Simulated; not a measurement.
The slab is C(111) 1x1 surface, 12 top atoms, 3 bilayers, bottom bilayer H-capped and fixed, every top atom capped by H; cell 7.5 x 8.7 Å; about 5 Å thick over the host's atoms, 36 atoms held. These are PBE-D3(BJ) (plane waves to 420 eV, PAW) values and carry that method's errors. k mesh 2 x 1 x 1. The slab states were run without spin polarisation. A thicker slab, a larger cell or a denser mesh can move such energies by a tenth of an eV or more. Energies are static: no zero-point or thermal part. Each state was relaxed from one prepared geometry.

End state of this step: TMG exchanges a ligand with a surface C-H group and alkane forms. Atoms near the product:

```
atom     x (Å)   y (Å)   z (Å)
------  ------  ------  ------
C(0)    -0.001  -0.004   6.709
C(1)     1.257   2.174   6.707
C(2)     1.257   0.723   6.222
H(14)   -0.002  -0.007   7.817
H(15)    1.245   2.166   7.820
H(31)    1.254  -2.157   7.812
C(32)    2.516  -0.003   6.708
C(33)    3.774   2.170   6.707
H(46)    2.518  -0.005   7.815
H(47)    3.783   2.152   7.813
H(62)    2.829   0.993  10.149
H(78)    5.029  -0.002   7.817
H(79)   -1.255   2.176   7.817
Ga(a0)   2.508   4.379   8.826
C(a1)    1.899   0.644  10.610
H(a2)    1.921  -0.448  10.701
H(a3)    1.794   1.095  11.603
H(a4)    1.049   0.937   9.983
C(a5)    0.986   4.909  10.007
H(a6)    0.267   5.615   9.577
H(a7)    0.431   3.997  10.280
H(a8)    1.390   5.332  10.938
C(a9)    4.043   3.885  10.007
H(a10)   3.659   3.575  10.988
H(a11)   4.699   3.098   9.615
H(a12)   4.666   4.780  10.165
```

Problem. What energy does it take to move CH4 into the gas, one a cell, with the surface relaxed behind it, and what are its closest contacts before it leaves?

Solution. 0.18 eV. Its closest contacts to the rest of the cell: H(a4)...H(15) 2.50 Å, H(62)...H(46) 2.56 Å, H(a4)...H(14) 2.59 Å.

Here TMG is trimethylgallium.
